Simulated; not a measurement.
Unnamed-code run on AlN (zinc blende, not the stable wurtzite phase; R3m with one atom displaced, 2 atoms in the cell): self-consistent single point.

Method: PBEsol, default PAW files made with PBE (plane waves; the unnamed code).

The change in words: lattice scaled by 0.98; basis.ecutwfc: 420 eV → 190 eV. Reference geometry:
```
CELL_PARAMETERS angstrom
      0.00000     2.20095     2.20095
      2.20095     0.00000     2.20095
      2.20095     2.20095     0.00000
ATOMIC_POSITIONS crystal
  Al 0.00656 0.00656 0.00656
  N  0.25000 0.25000 0.25000
```

Reference input (self-consistent single point, DFT, PBEsol, plane waves, default PAW files made with PBE): basis.ecutwfc = 420 eV; kpoints.mp_grid.grid = 10 10 10; hamiltonian.xc = pbesol; hamiltonian.pseudopotentials = {kind: paw} (the program's default PAW files); scf.occupations.method = fermi_dirac; scf.occupations.width = 0.05 eV. This run's input differs from it in these lines:

Unnamed-code input:
```diff
@@ -3,5 +3,5 @@
   lattice:
-    - [0.000000, 2.200950, 2.200950]
-    - [2.200950, 0.000000, 2.200950]
-    - [2.200950, 2.200950, 0.000000]
+    - [0.000000, 2.156931, 2.156931]
+    - [2.156931, 0.000000, 2.156931]
+    - [2.156931, 2.156931, 0.000000]
   atoms:
@@ -10,3 +10,3 @@
 basis:
-  ecutwfc: 420.0
+  ecutwfc: 190.0
 kpoints:
```

Log, with long lists cut:

```
SCF iter   1: F=—  HF=-901.444948 eV  |F-HF|=—  |Δ(HF+E_count)|=         —  Δρ=9.20e-2  dr2=9.50e-1  ethr=1.77e-3  ⟨swp⟩=4.8  Hψ=6574  notcnv=0
all-band conjugate gradients solve this SCF's bands
preconditioner: auto → none
SCF iter   2: F=—  HF=-901.158125 eV  |F-HF|=—  |Δ(HF+E_count)|=   2.87e-1  Δρ=3.87e-2  dr2=1.43e-1  ethr=1.77e-3  ⟨swp⟩=2.8  Hψ=2763  notcnv=0
SCF iter   3: F=—  HF=-901.111546 eV  |F-HF|=—  |Δ(HF+E_count)|=   4.66e-2  Δρ=3.03e-3  dr2=5.87e-4  ethr=1.77e-3  ⟨swp⟩=2.3  Hψ=1782  notcnv=0
SCF iter   4: F=—  HF=-901.111821 eV  |F-HF|=—  |Δ(HF+E_count)|=   2.76e-4  Δρ=1.35e-4  dr2=8.44e-7  ethr=7.33e-6  ⟨swp⟩=1.4  Hψ=1018  notcnv=0
SCF iter   5: F=—  HF=-901.112136 eV  |F-HF|=—  |Δ(HF+E_count)|=   3.15e-4  Δρ=3.84e-5  dr2=1.62e-7  ethr=1.06e-8  ⟨swp⟩=2.0  Hψ=1392  notcnv=0
SCF iter   6: F=-901.112136 eV  HF=-901.112136 eV  |F-HF|=5.93e-10  |Δ(HF+E_count)|=   3.22e-8  Δρ=2.56e-6  dr2=9.54e-10  ethr=1.25e-9  ⟨swp⟩=4.4  Hψ=4016  notcnv=0
SCF 1 converged in 6 iterations: F = -901.112136 eV  dr2 = 9.54e-10
Free energy (F): -901.112136 eV
Internal energy: -901.112136 eV  (E = F + TS)
E sigma→0 (E₀):  -901.112136 eV
Fermi energy:    9.252066 eV
--- Forces (eV/Å), atoms counted from 1 ---
  atom   1  Al    -0.39038049    -0.39038049    -0.39038049
  atom   2  N      0.39042582     0.39042582     0.39042582
--- Stress (GPa, compression-positive) ---
       27.079943       2.279819       2.279819
        2.279819      27.079943       2.279819
        2.279819       2.279819      27.079943
  P = ⅓ Tr σ = 27.0799 GPa (270.799 kbar)
  The stress holds the Pulay correction. Without it, at fixed plane waves, as pw.x and ABINIT print it: P = -78.5295 GPa
```

The run converged in 6 iterations. Against the reference run the free energy rises by 2.39 eV/atom, the pressure goes from -2.90 to 27.08 GPa, the largest force goes from 0.766 to 0.676 eV/Å and the gap on the mesh goes from 3.109 to 2.696 eV.

The starting cell has typed, rounded lattice constants, without a prior relaxation at this level. Its lattice was rescaled by up to half a per cent. One atom was moved a little off its site on purpose. For this run, on top of that: lattice scaled by 0.98. The unnamed code's pressure includes its estimate of the finite-basis (Pulay) stress. Without the estimate this run gives -78.53 GPa. The cutoff of 190 eV is far too low for these files: nearly all of the rise in energy is basis-set error, not the cost of the compression, and the pressure, forces and gap aren't converged either.
